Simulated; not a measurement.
# MoS2 under a change: pressure 7 GPa

Base system: MoS2 in the 2H-MoS2 type structure (space group P6_3/mmc, No. 194; a = 3.109 Å, c = 11.709 Å; layered, stacked along the Cartesian z axis).

One thing is altered: cell and atoms relaxed at a pressure of 7 GPa.

Method: PBEsol-D3(BJ), spin-orbit coupling left out, earlier PAW set. Γ-centred 12×12×3 mesh, Fermi–Dirac width 0.05 eV.

```tsv
quantity	base	changed	shift
volume per atom	16.34 Å³	15.16 Å³	-1.174 Å³
density	5.42 g/cm³	5.84 g/cm³	+0.42 g/cm³
c/a ratio	3.766	3.675	-0.091
shortest interatomic distance	4.498 bohr	4.463 bohr	-0.0355 bohr
enthalpy H = E + PV relative to the base's energy	–	+0.69 eV/atom	–
band gap	0.52 eV	0.18 eV	-0.34 eV
gap character	indirect, Γ → K–Γ (44 % along)	indirect, Γ → K–Γ (44 % along)	–
mean gap deformation potential ΔEg/Δln V	–	+4.6 eV	–
width of the top valence band	1.88 eV	2.10 eV	+0.226 eV
hole mass	1.1 mₑ along c, 0.50 mₑ across (at Γ)	1.6 mₑ along c, 0.35 mₑ across (at Γ)	–
valence-band top at Γ (three highest levels, from the VBM)	0.00, -0.96, -1.60 eV	0.00, -0.72, -2.01 eV	–
```

Cost of the whole job for the changed cell (relaxation, final SCF and bands): about 70 core-seconds (a rough figure).

Load acts through the strain it causes; cell and atoms are relaxed under it. Effective masses come from finite differences of ±0.01 Å⁻¹. No phonon test of stability was made. Competing high-pressure phases were not computed. A zero or small gap of MoS2 under pressure 7 GPa can be the functional's error rather than a property of the material.
